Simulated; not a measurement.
The parent structure is TlBr in the CsCl type structure (space group Pm-3m, No. 221; a = 4.053 Å). Axes: x, y, z lie along the cube axes.

Method: Kohn–Sham DFT with the PBE functional, run with PAW and 420 eV plane waves, scalar-relativistic without spin-orbit coupling.

Base values:

Valley order: X along ⟨100⟩ 1.99 eV; R along ⟨111⟩ 2.35 eV

Now apply this change: a pure shear with ε_xy = ε_yx = 0.0143; the atoms relax in the strained cell.

**Question.** What does the calculation give for the stress, valley order and energy relative to the base after the change?

**Answer.** The stress (xx, yy, zz, yz, xz, xy; compression positive) comes out as (0.01, 0.01, 0.02, 0.00, 0.00, -0.15) GPa; the valley order (the lowest conduction-band minima on the path, energy above the VBM, named in the base's zone) changes from X along ⟨100⟩ 1.99 eV; R along ⟨111⟩ 2.35 eV to X along [100] 1.98 eV; X along [001] 1.99 eV; R along [111] 2.28 eV; the energy rises by 0.4 meV/atom.

Spin-orbit coupling, missing from the scalar runs, can matter with Tl. The levels and masses belong to the bands next to the band gap. Whether these cells are dynamically stable was not tested.
